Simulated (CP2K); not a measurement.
Band structure of AuAl2 (P1, 3 atoms in the cell).

```
CELL_PARAMETERS angstrom
      4.24264     0.00000     0.00000
      2.12132     3.67423     0.00000
      2.12132     1.22474     3.46410
ATOMIC_POSITIONS crystal
  Al 0.25701 0.24589 0.24321
  Al 0.75180 0.74539 0.75208
  Au 0.99119 0.00872 0.00470
```

Method of the run: PBE, GPW, DZVP-MOLOPT-SR-GTH basis, GTH-PBE potentials (GTH_POTENTIALS) (CP2K 2026.2).

Settings: CUTOFF = 500 Ry; REL_CUTOFF = 40 Ry; SMEAR/METHOD = GAUSSIAN; SIGMA = 0.1 eV; KPOINTS/SCHEME = MONKHORST-PACK 8 8 8; GAMMA_CENTERED = T; XC_FUNCTIONAL = PBE; Al/BASIS_SET = DZVP-MOLOPT-SR-GTH; Al/POTENTIAL = GTH-PBE-q3; Au/BASIS_SET = DZVP-MOLOPT-SR-GTH; Au/POTENTIAL = GTH-PBE-q11; METHOD = GPW; EPS_DEFAULT = 1e-10; EXTRAPOLATION = USE_GUESS.

The starting cell has typed, rounded lattice constants, without a prior relaxation at this level. Its atoms were displaced at random from the sites of space group no. 225. Spin-orbit coupling is off. Values carry the incompleteness of an atom-centred basis.

Levels in eV from the Fermi level, bands 6 to 11:
```
point      6      7      8      9    10    11
-----  -----  -----  -----  -----  ----  ----
Γ      -5.83   2.28   3.00   3.03  3.10  3.95
X      -5.51  -5.14  -2.12  -2.11  1.20  2.05
W      -5.35  -4.13  -4.06  -2.25  4.13  4.25
K      -5.67  -4.70  -3.45  -1.38  1.79  4.55
L      -5.70  -5.58   0.33   0.43  3.37  3.60
U      -5.68  -4.71  -3.47  -1.37  1.81  4.54
```

Bands cross the Fermi level along this path, so the cell is metallic at this level.

Higher empty bands are left out: an atom-centred basis made for the valence describes them poorly.
